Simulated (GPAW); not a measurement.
A self-consistent single point of CsBr (P4mm, 2 atoms in the cell) with GPAW.

Level of theory: PBE, GPAW PAW datasets PBE (gpaw-data 1.0.1) (plane waves; GPAW 25.7.0).

The change in words: 1 x 1 x 1 supercell, one Cs atom moved by 0.02 angstrom along z. Reference geometry:
```
CsBr
1.0
    4.26855     0.00000     0.00000
    0.00000     4.26855     0.00000
    0.00000     0.00000     4.26855
Cs Br
1 1
Direct
  0.00000   0.00000   0.00000
  0.50000   0.50000   0.50000
```

Reference input (self-consistent single point, DFT PBE, plane waves, GPAW PAW datasets PBE (gpaw-data 1.0.1)): mode = pw; ecut = 600 eV; xc = PBE; kpts = 5 5 5; mesh shift (steps) = 0 0 0; occupations.name = fermi-dirac; occupations.width = 0.02 eV; nbands = -8; convergence.density = 1e-05 e/electron; convergence.energy = 1e-05 eV/electron; convergence.bands = -6; symmetry.symmorphic = false. This run's input differs from it in these lines:

```diff
@@ -8,3 +8,3 @@
                     [0.000000, 0.000000, 4.268550]],
-              scaled_positions=[[0.000000, 0.000000, 0.000000],
+              scaled_positions=[[0.000000, 0.000000, 0.004685],
                                 [0.500000, 0.500000, 0.500000]],
```

Output, abridged:

```
     iter     time        total  log10-change:
                         energy   eigst   dens
iter:   1 --:--:--    -6.303070   +0.88
iter:   2 --:--:--    -6.240998   -0.33  -1.23
iter:   3 --:--:--    -5.964562   -0.94  -1.27
iter:   4 --:--:--    -5.968228   -1.27  -1.62
iter:   5 --:--:--    -5.961118   -2.54  -1.62
iter:   6 --:--:--    -5.957565   -3.16  -2.07
iter:   7 --:--:--    -5.958112   -3.95  -2.33
iter:   8 --:--:--    -5.957931   -4.68  -2.74
iter:   9 --:--:--    -5.957852   -5.47  -2.94
iter:  10 --:--:--    -5.957879c  -5.80  -2.87
iter:  11 --:--:--    -5.957884c  -5.65  -3.18
iter:  12 --:--:--    -5.957884c  -7.21  -4.30
iter:  13 --:--:--    -5.957884c  -8.00c -4.32
iter:  14 --:--:--    -5.957884c  -7.77c -4.24
iter:  15 --:--:--    -5.957884c  -9.29c -4.47
iter:  16 --:--:--    -5.957884c  -8.18c -4.52
iter:  17 --:--:--    -5.957884c  -9.00c -4.61
iter:  18 --:--:--    -5.957884c  -9.46c -4.84
iter:  19 --:--:--    -5.957884c -10.62c -5.12c
Converged after 19 iterations.

Dipole moment: (0.000000, -0.000000, -1.029035) |e|*Ang

Energy contributions relative to reference atoms: (reference = -282702.324215)

Kinetic:         +9.280322
Potential:       -8.351447
External:        +0.000000
XC:              -6.844117
Entropy (-ST):   -0.000000
Local:           -0.042641
SIC:             +0.000000
--------------------------
Free energy:     -5.957884
Extrapolated:    -5.957884

Showing only first 2 kpts
 Kpt  Band  Eigenvalues  Occupancy
  0     6      2.36415    2.00000
  0     7      2.36415    2.00000
  0     8      6.94018    0.00000
  0     9      7.26882    0.00000

  1     6      2.28999    2.00000
  1     7      2.28999    2.00000
  1     8      7.52552    0.00000
  1     9      7.85169    0.00000

Fermi level: 4.17364

Gap: 4.576 eV
Transition (v -> c):
  (s=0, k=0, n=7, [0.00, 0.00, 0.00]) -> (s=0, k=0, n=8, [0.00, 0.00, 0.00])
No difference between direct/indirect transitions
Energy (eV): -5.957884

Forces in eV/Ang:
  0 Cs    0.00000    0.00000   -0.01916
  1 Br    0.00000    0.00000    0.01922

Stress tensor:
    -0.008272     0.000000     0.000000
     0.000000    -0.008272     0.000000
     0.000000     0.000000    -0.008265
Stress (GPa, Voigt): [-1.3254 -1.3254 -1.3243  0.      0.      0.    ]
```

The run converged in 19 iterations. GPAW prints stress with tension positive. The printed dipole moment is no physical polarisation: in a periodic crystal it depends on where the cell boundary cuts the density, and here the Cs atom sits next to that boundary. Against the reference run the free energy stays essentially unchanged (within 1 meV/atom), the pressure moves little (1.32 to 1.33 GPa), the largest force goes from 0.000 to 0.019 eV/Å and the gap on the mesh stays at 4.576 eV.

The starting cell has typed, rounded lattice constants, without a prior relaxation at this level. Its lattice was rescaled by up to half a per cent. For this run, on top of that: 1 x 1 x 1 supercell, one Cs atom moved by 0.02 angstrom along z.
